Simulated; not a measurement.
Consider Mg vacancy in MgF2 (Pnnm), charge state -2. Level of theory: PBE, PAW (plane waves to 420 eV).

Cell of 72 host sites held at the relaxed PBE lattice; the Γ point alone; Fermi-Dirac width 0.01 eV, spin-restricted; finite-size errors left in. Energies are static. The charge state is imposed; whether it is stable for some Fermi level was not computed. Forms of the defect that were not tried may lie lower.

Barriers: single points on a 2×2×2 k-point mesh shifted by half a step at the bands' geometries.

The step: one Mg atom jumps into the vacancy from a nearby Mg site. Atoms about the jump, Cartesian Å from the middle of the jump, before and after:

```
atom     x0     y0     z0     x1     y1     z1
----  -----  -----  -----  -----  -----  -----
Mg1    0.00   0.00  -1.47   0.00   0.00   1.47
F2    -1.02  -1.02  -0.23  -1.02  -1.02   0.23
F3     1.02   1.02  -0.23   1.02   1.02   0.23
F4    -1.45   1.45  -1.57  -1.50   1.51  -1.55
F5    -1.50   1.51   1.55  -1.45   1.45   1.57
F6     1.45  -1.45  -1.57   1.50  -1.51  -1.55
Mg7   -2.30   2.31   0.02  -2.30   2.31  -0.02
F8     0.92   0.92  -3.09   1.02   1.02  -3.32
F9    -0.92  -0.92  -3.09  -1.02  -1.02  -3.32
F10    1.50  -1.51   1.55   1.45  -1.45   1.57
F11   -3.78   0.91  -0.01  -3.78   0.91   0.01
F12   -0.92   3.79  -0.01  -0.91   3.79   0.01
Mg13   2.34   2.34   0.00   2.34   2.34   0.00
Mg14  -2.34  -2.34   0.00  -2.34  -2.34   0.00
F15    1.48   3.35  -1.58   1.46   3.32  -1.55
F16   -3.35  -1.48  -1.58  -3.32  -1.46  -1.55
Mg17   2.30  -2.31   0.02   2.30  -2.31  -0.02
Mg18  -2.35   2.35  -3.09  -2.30   2.31  -3.07
F19    1.02   1.02   3.32   0.92   0.92   3.09
F20   -1.02  -1.02   3.32  -0.92  -0.92   3.09
F21    1.46   3.32   1.55   1.48   3.35   1.58
F22   -3.32  -1.46   1.55  -3.35  -1.48   1.58
```

### Question
Predict the transition state.

### Answer

| atom | x | y | z |
|---|---|---|---|
| Mg1 | -0.38 | 0.39 | -0.34 |
| F2 | -1.02 | -1.26 | 0.03 |
| F3 | 1.26 | 1.01 | 0.03 |
| F4 | -1.50 | 1.50 | -1.46 |
| F5 | -1.43 | 1.43 | 1.25 |
| F6 | 1.45 | -1.46 | -1.51 |
| Mg7 | -2.49 | 2.50 | -0.02 |
| F8 | 0.94 | 1.01 | -3.16 |
| F9 | -1.01 | -0.94 | -3.16 |
| F10 | 1.49 | -1.49 | 1.57 |
| F11 | -3.80 | 0.95 | -0.01 |
| F12 | -0.95 | 3.80 | -0.01 |
| Mg13 | 2.48 | 2.41 | 0.02 |
| Mg14 | -2.41 | -2.48 | 0.02 |
| F15 | 1.49 | 3.34 | -1.52 |
| F16 | -3.34 | -1.49 | -1.52 |
| Mg17 | 2.28 | -2.28 | 0.02 |
| Mg18 | -2.33 | 2.33 | -3.13 |
| F19 | 0.96 | 1.03 | 3.30 |
| F20 | -1.03 | -0.96 | 3.30 |
| F21 | 1.50 | 3.34 | 1.54 |
| F22 | -3.34 | -1.51 | 1.54 |
It lies 1.22 eV above the start and 1.22 eV above the end. The program found a first-order saddle point. Symmetry-equivalent saddle points exist between the same ends.
